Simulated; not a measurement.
Consider the following.

```xyz
2
Lattice="0.0000 3.0887 3.0887 3.0887 0.0000 3.0887 3.0887 3.0887 0.0000" Properties=species:S:1:pos:R:3 pbc="T T T"
Al     0.0000     0.0000     0.0000
Sb     4.6330     4.6330     4.6330
```

Method: r2SCAN with spin-orbit coupling, rigid bands (plane waves, PAW). Cell: cell and atoms relaxed with r2SCAN.

Question: Predict the hole conductivity mass (n e² τ/σ) at 300 K, by direction if it differs.

Answer: 0.39 mₑ.

Question: What conductivity effective mass do dilute electrons have at 300 K?

Answer: 0.35 mₑ.

Question: And the band gap?

Answer: 1.30 eV at this level; semilocal functionals usually fall short of the measured gap.

Rigid bands, one relaxation time for all states, no polarons.
